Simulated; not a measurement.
Base system: InSb in the zinc blende structure (space group F-43m, No. 216; a = 6.5559 Å). Axes: x, y, z lie along the cube axes.

Structures relaxed with Kohn–Sham DFT with the r2SCAN functional, run with PAW and 500 eV plane waves, spin-orbit coupling left out.

Base:

Simulated powder pattern, Cu Kα1, λ = 1.54056 Å (kinematic, ideal powder, no thermal factors, no anomalous dispersion; the 8 strongest lines at most, above 2 %, up to 2θ = 90°):

```json
[
 {"2θ (°)": "23.48", "I/Imax (%)": "100", "hkl": "(111)"},
 {"2θ (°)": "38.82", "I/Imax (%)": "80", "hkl": "(220)"},
 {"2θ (°)": "45.87", "I/Imax (%)": "49", "hkl": "(311)"},
 {"2θ (°)": "56.07", "I/Imax (%)": "13", "hkl": "(400)"},
 {"2θ (°)": "61.61", "I/Imax (%)": "20", "hkl": "(331)"},
 {"2θ (°)": "70.28", "I/Imax (%)": "27", "hkl": "(422)"},
 {"2θ (°)": "75.25", "I/Imax (%)": "15", "hkl": "(511)"},
 {"2θ (°)": "88.07", "I/Imax (%)": "15", "hkl": "(531)"}
]
```

Perturbation: the symmetric strain tensor [0.0068 -0.0004 0.0071; -0.0004 0.0037 0.0052; 0.0071 0.0052 0.0021]; the atoms relax in the strained cell.

**Question.** Predict the new powder pattern.

**Answer.** 
Simulated powder pattern, Cu Kα1, λ = 1.54056 Å (kinematic, ideal powder, no thermal factors, no anomalous dispersion; the 8 strongest lines at most, above 2 %, up to 2θ = 90°):

```
2θ (°)  I/Imax (%)
------  ----------
23.20           95
23.35           95
23.41           95
23.59           96
38.36           52
38.50           52
38.59           51
38.92          100
```

Lines that coincide are merged. The space group is now P1 (No. 1).

Whether these cells are dynamically stable was not tested. The final runs are not spin-polarised.
